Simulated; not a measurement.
Base system: SiSe₂ (space group Ibam, No. 72; a = 6.6149 Å, b = 11.2691 Å, c = 5.9326 Å; made of chains). Axes: x, y, z lie along a, b, c of the conventional cell.

Structures relaxed with plane-wave PAW DFT at the PBE level (unnamed code 420 eV), without spin-orbit coupling.

Base:

Simulated powder pattern, Cu Kα1, λ = 1.54056 Å (kinematic, ideal powder, no thermal factors, no anomalous dispersion; the 10 strongest lines at most, above 2 %, up to 2θ = 90°):

| 2θ (°) | I/Imax (%) | hkl |
|---|---|---|
| 15.52 | 47 | (110) |
| 15.71 | 14 | (020) |
| 25.61 | 100 | (121) |
| 30.10 | 13 | (002) |
| 31.96 | 13 | (211) |
| 39.31 | 14 | (231) |
| 40.83 | 14 | (202) |
| 44.31 | 16 | (042) |
| 50.80 | 15 | (123) |
| 52.29 | 13 | (312) |

After one change:

Simulated powder pattern, Cu Kα1, λ = 1.54056 Å (kinematic, ideal powder, no thermal factors, no anomalous dispersion; the 10 strongest lines at most, above 2 %, up to 2θ = 90°):

| 2θ (°) | I/Imax (%) |
|---|---|
| 15.45 | 50 |
| 15.83 | 15 |
| 25.38 | 100 |
| 29.25 | 14 |
| 31.58 | 14 |
| 39.10 | 16 |
| 40.02 | 14 |
| 43.88 | 17 |
| 49.58 | 16 |
| 51.47 | 14 |

### Question
Name the change that was made.
A. biaxial strain −3.83 %, plane normal [001], relaxed out of plane
B. uniaxial strain ε_xx = −5.83 %
C. uniaxial stress, 2 GPa tension along z
D. tensor shear ε_yz = +1.91 %

### Answer
C, uniaxial stress, 2 GPa tension along z. Its volume per atom is 37.93 Å³ against 36.85 Å³, and its space group is Ibam (No. 72).

A biaxial case was relaxed in a doubled cell and then solved in the primitive one. Stability under load was not tested beyond the relaxation. No dispersion term is included, though the crystal is made of layers, chains or molecules, so its spacings can come out too wide.
